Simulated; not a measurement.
A structure of Rh-slab on Ru-slab (a run towards one local minimum of the spacing) (facing atoms over hollows or bridges; layers strained to one cell) off equilibrium:

```yaml
crystal:
  lattice:
    - [2.66752, 0.00000, 0.00000]
    - [-1.33376, 2.31014, 0.00000]
    - [0.00000, 0.00000, 33.21900]
  atoms:
    - { symbol: Ru, position: [0.33333, 0.66667, 0.27093] }
    - { symbol: Ru, position: [0.66667, 0.33333, 0.33520] }
    - { symbol: Ru, position: [0.33333, 0.66667, 0.39947] }
    - { symbol: Ru, position: [0.66667, 0.33333, 0.46374] }
    - { symbol: Rh, position: [0.33333, 0.66667, 0.53147] }
    - { symbol: Rh, position: [0.00000, 0.00000, 0.59734] }
    - { symbol: Rh, position: [0.66667, 0.33333, 0.66321] }
    - { symbol: Rh, position: [0.33333, 0.66667, 0.72908] }
```

The numbers are results of PBE+D3(BJ) (plane waves to 420 eV, PAW), not measurements. Scalar-relativistic, without spin–orbit coupling; the runs are not spin-polarised. Its k-point mesh 18×18×1, Fermi–Dirac width 0.05 eV. A dipole correction is on.

What forces act on the atoms (eV/Å, in the order given)?


| atom | Fx | Fy | Fz |
|---|---|---|---|
| Ru1 | 0.000 | 0.000 | 0.398 |
| Ru2 | 0.000 | 0.000 | -0.391 |
| Ru3 | 0.000 | 0.000 | 0.116 |
| Ru4 | 0.000 | 0.000 | 0.394 |
| Rh5 | 0.000 | 0.000 | -0.773 |
| Rh6 | 0.000 | 0.000 | 0.287 |
| Rh7 | 0.000 | 0.000 | 0.089 |
| Rh8 | 0.000 | 0.000 | -0.119 |
